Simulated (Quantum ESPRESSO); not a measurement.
Several settings converged on ZnSe (R3m, 2 atoms in the cell)

```xyz
2
Lattice="0.0000 2.8208 2.8208 2.8208 0.0000 2.8208 2.8208 2.8208 0.0000" Properties=species:S:1:pos:R:3 pbc="T T T"
Zn     0.0289     0.0289     0.0289
Se     1.4104     1.4104     1.4104
```

Base method: LDA (PZ), GBRV 1.5 ultrasoft (LDA) pseudopotentials (plane waves; Quantum ESPRESSO).

Base settings: ecutwfc = 50 Ry; ecutrho = 250 Ry; occupations = smearing; smearing = fermi-dirac; degauss = 0.000734986 Ry; potentials = {Zn: zn_lda_v1.uspp.F.UPF, Se: se_lda_v1.uspp.F.UPF}; K_POINTS = automatic 6 6 6 0 0 0; conv_thr = 1e-10 Ry.

The count of work is k-points × plane waves × bands × iterations; it is no time. Core times come from one kind of shared machine, to one figure; runs under 30 s give none.

**Shifted k-point meshes**

Shifted meshes do not hold Γ, so a gap read on them misses any band edge there.

Only quantities that move along the ladder and can be compared are tabulated.

```tsv
K_POINTS	free energy less the last step's (meV/atom)	pressure (GPa)	gap on the mesh (eV)	count of work / last	core time / last (rough)
automatic 2 2 2 1 1 1	34.45	-2.26	2.980	0.0013	–
automatic 4 4 4 1 1 1	0.26	-2.66	2.235	0.0079	–
automatic 6 6 6 1 1 1	-0.01	-2.67	1.777	0.024	0.02
automatic 8 8 8 1 1 1	-0.01	-2.67	1.531	0.054	0.04
automatic 10 10 10 1 1 1	0.00	-2.67	1.390	0.10	0.1
automatic 12 12 12 1 1 1	0.00	-2.67	1.301	0.17	0.2
automatic 14 14 14 1 1 1	-0.01	-2.67	1.243	0.27	0.2
automatic 18 18 18 1 1 1	0.00	-2.67	1.172	0.56	0.4
automatic 22 22 22 1 1 1	0.00	-2.67	1.134	1.0	1
```

Coarsest K_POINTS that holds the pressure within 0.05 GPa of the last step, with all finer ones: automatic 4 4 4 1 1 1, at 0.0079 of the last step's count of work; the step before is off by 0.41 GPa.

Coarsest K_POINTS that holds the free energy within 0.5 meV/atom of the last step, with all finer ones: automatic 4 4 4 1 1 1, at 0.0079 of the last step's count of work; the step before is off by 34 meV/atom.

**The SCF threshold**

The mesh stays at the base's, so the ladder's end is converged at best in this setting alone.

Only quantities that move along the ladder and can be compared are tabulated.

```tsv
conv_thr	free energy less the last step's (meV/atom)	largest difference of a force vector from the last step's (eV/Å)	gap on the mesh (eV)	count of work / last
0.0073 Ry	4.78	0.013	1.017	0.30
0.00073 Ry	0.23	0.025	1.061	0.40
7.3e-05 Ry	0.02	0.000	1.045	0.50
7.3e-06 Ry	0.02	0.000	1.045	0.50
7.3e-07 Ry	0.02	0.000	1.045	0.50
7.3e-09 Ry	0.00	0.000	1.045	0.70
1e-10 Ry	0.00	0.000	1.045	0.80
7.3e-12 Ry	0.00	0.000	1.045	1.0
7.3e-14 Ry	0.00	0.000	1.045	1.0
```

Coarsest conv_thr that holds the forces within 0.005 eV/Å of the last step, with all finer ones: 7.3e-05 Ry; the step before is off by 0.025 eV/Å.

Coarsest conv_thr that holds the gap on the mesh within 0.02 eV of the last step, with all finer ones: 0.00073 Ry, at 0.40 of the last step's count of work; the step before is off by 0.028 eV.

Coarsest conv_thr that holds the free energy within 0.5 meV/atom of the last step, with all finer ones: 0.00073 Ry, at 0.40 of the last step's count of work; the step before is off by 4.8 meV/atom.

On the base run: the starting cell has typed, rounded lattice constants, without a prior relaxation at this level. Its lattice was rescaled by up to half a per cent. One atom was moved a little off its site on purpose.
